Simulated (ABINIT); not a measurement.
```
CELL_PARAMETERS angstrom
      0.00000     3.04202     3.04202
      3.04202     0.00000     3.04202
      3.04202     3.04202     0.00000
ATOMIC_POSITIONS crystal
  Cd 0.00000 0.00000 0.00000
  Se 0.75000 0.75000 0.75000
```

Method of the run: PBEsol, PAW (JTH v2.0 PBE PAW, files made for PBE) (plane waves; ABINIT).

The set-up and first iterations of an ABINIT log for CdSe (F-43m, 2 atoms in the cell):

```
 Symmetries : space group F-4 3 m (#216); Bravais cF (face-center cubic)

 -outvars: echo values of preprocessed input variables --------
            acell      8.1297371241E+00  8.1297371241E+00  8.1297371241E+00 Bohr
           diemac      1.20000000E+01
             ecut      2.00000000E+01 Hartree
           enunit           2
              ixc     -116133
         kptrlatt        6    0    0      0    6    0      0    0    6
          kptrlen      4.87784227E+01
            natom           2
            nband          11
            ngfft          36      36      36
          ngfftdg          48      48      48
             nkpt          16
            nstep          60
             nsym          24
           ntypat           2
        pawecutdg      4.00000000E+01 Hartree
         pawxcdev           0
            rprim     -0.0000000000E+00  7.0710678120E-01  7.0710678120E-01
   [... lines left out ...]
          spgroup         216
           tolvrs      1.00000000E-10
            typat      1  2
           useylm           1
             xred      0.0000000000E+00  0.0000000000E+00  0.0000000000E+00
                       7.5000000000E-01  7.5000000000E-01  7.5000000000E-01
            znucl       48.00000   34.00000

== DATASET  1 ==================================================================

 Real(R)+Recip(G) space primitive vectors, cartesian coordinates (Bohr,Bohr^-1):
 R(1)=  0.0000000  5.7485922  5.7485922  G(1)= -0.0869778  0.0869778  0.0869778
 R(2)=  5.7485922  0.0000000  5.7485922  G(2)=  0.0869778 -0.0869778  0.0869778
 R(3)=  5.7485922  5.7485922  0.0000000  G(3)=  0.0869778  0.0869778 -0.0869778
 Unit cell volume ucvol=  3.7993956E+02 bohr^3
 Angles (23,13,12)=  6.00000000E+01  6.00000000E+01  6.00000000E+01 degrees

 Coarse grid specifications (used for wave-functions):

 getcut: wavevector=  0.0000  0.0000  0.0000  ngfft=  36  36  36
         ecut(hartree)=     20.000   => boxcut(ratio)=   2.19961

 Fine grid specifications (used for densities):

 getcut: wavevector=  0.0000  0.0000  0.0000  ngfft=  48  48  48
         ecut(hartree)=     40.000   => boxcut(ratio)=   2.07381

   1.02651429E+03                                ecore*ucvol(ha*bohr**3)

_setup2: Arith. and geom. avg. npw (full set) are    1622.653    1622.629
--- !BeginCycle
solver: {iscf: 17, nstep: 60, nline: 4, wfoptalg: 10, }
tolerances: {tolvrs: 1.00E-10, }
...

     iter   Etot(hartree)      deltaE(h)  residm     nres2
 ETOT  1  -57.058326952819    -5.706E+01 2.349E-01 5.900E+00
 ETOT  2  -57.306697148682    -2.484E-01 1.593E-01 4.045E+03
 ETOT  3  -57.177161755532     1.295E-01 1.468E-01 1.547E+00
 ETOT  4  -57.180565649107    -3.404E-03 1.474E-01 1.448E-01
 ETOT  5  -57.180793555066    -2.279E-04 4.775E-01 3.032E-02
```

### Question
Will this run converge, and how will it end?

### Answer
The run converged in 30 iterations. Convergence of the loop says nothing yet on basis, mesh or lower states. It ends on: free energy E − TS -1555.97 eV; top of the valence band (on the code's own zero) 1.36 eV; gap on the k-point mesh 0.47 eV; pressure -0.01 GPa. The log goes on:

```
   [... 21 lines left out ...]
 ETOT 27  -57.181020149458    -5.072E-10 2.233E-05 2.367E-09
 ETOT 28  -57.181020149887    -4.281E-10 1.872E-05 3.673E-10
 ETOT 29  -57.181020150091    -2.044E-10 1.467E-05 1.813E-10
 ETOT 30  -57.181020150226    -1.347E-10 1.241E-05 7.826E-11
 At SCF step   30       nres2   =  7.83E-11 < tolvrs=  1.00E-10 =>converged.

 Cartesian components of stress tensor (hartree/bohr^3)
  sigma(1 1)=  3.34922669E-07  sigma(3 2)=  0.00000000E+00
  sigma(2 2)=  3.34922669E-07  sigma(3 1)=  0.00000000E+00
  sigma(3 3)=  3.34922669E-07  sigma(2 1)=  0.00000000E+00

 ----iterations are completed or convergence reached----

 reduced coordinates (array xred) for    2 atoms
       0.000000000000      0.000000000000      0.000000000000
       0.750000000000      0.750000000000      0.750000000000
 cartesian forces (eV/Angstrom) at end:
    1     -0.00000000000000     0.00000000000000     0.00000000000000
    2      0.00000000000000    -0.00000000000000    -0.00000000000000
 frms,max,avg= 4.4130465E-29 6.5860527E-29   0.000E+00  0.000E+00  0.000E+00 e/A
 length scales=  8.129737124097  8.129737124097  8.129737124097 bohr
              =  4.302071597900  4.302071597900  4.302071597900 angstroms
   [... lines left out ...]
 Fermi (or HOMO) energy (hartree) =   0.04994   Average Vxc (hartree)=  -0.33004
 Fermi (or HOMO) energy (eV) =   1.35885   Average Vxc (eV)=  -8.98074
   [... lines left out ...]
Ewald energy        : -4.09123621984851E+01
psp_core            :  2.70178314707662E+00
local_psp           : -4.48570494921143E+01
total_energy        : -5.71810208730282E+01
total_energy_eV     : -1.55597470848264E+03
...

-Cartesian components of stress tensor (GPa)         [Pressure= -9.8538E-03 GPa]
- sigma(1 1)=  9.85376347E-03  sigma(3 2)=  0.00000000E+00
- sigma(2 2)=  9.85376347E-03  sigma(3 1)=  0.00000000E+00
- sigma(3 3)=  9.85376347E-03  sigma(2 1)=  0.00000000E+00

 Calculation completed.
```

For comparison: a first run (DFT, PBE, plane waves, PAW (JTH v2.0 PBE PAW)) was changed to give this one (ixc: default → -116133), and from it to this one the pressure goes from 2.78 to -0.01 GPa and the gap on the mesh goes from 0.597 to 0.468 eV.

The starting cell comes from a database of computed structures (which also holds hypothetical and non-ambient phases and stackings), without a prior relaxation at this level. Its lattice was rescaled by a random factor within 2.5 % of one. The potentials were made for another functional than the one used.

The run was DFT, PBEsol, plane waves, PAW (JTH v2.0 PBE PAW, files made for PBE). Main settings of its input:

- pseudos: [Cd.GGA_PBE-JTH.xml, Se.GGA_PBE-JTH.xml]
- ecut: 20 Ha
- pawecutdg: 40 Ha
- pawxcdev: 0
- ixc: -116133
- occopt: 1
- ngkpt: 6 6 6
- nshiftk: 1
- shiftk: 0 0 0
- potentials: JTH v2.0 PBE PAW
- nband: 11
- kptopt: 1
